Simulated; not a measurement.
**LaBr3 (P6₃/m, No. 176): smallest direct gap on the k points sampled by level of theory**

No measured value is used here.

```csv
level (code),value (eV)
LDA,2.99
LDA+SOC,2.76
BLYP,3.05
PBEsol,…
PBEsol+SOC,2.86
r²SCAN,…
r²SCAN+SOC,3.41
B3LYP (VWN-RPA form),…
HSE06,4.66
HSE06+SOC,4.45
PBE0,5.38
```

Q: What belongs in the gaps?

A: 
- PBEsol, value (eV): 3.08
- r²SCAN, value (eV): 3.62
- B3LYP (VWN-RPA form), value (eV): 5.05

Computed values are for a static lattice. Spin–orbit coupling is included only where a level's name says +SOC; with heavier elements it mostly lowers gaps and can invert bands. Values are at the measured cell. Cutoffs and k meshes differ between the levels. The program's density-functional and Hartree–Fock values are scalar-relativistic unless marked +SOC, with PAW data made under PBE.
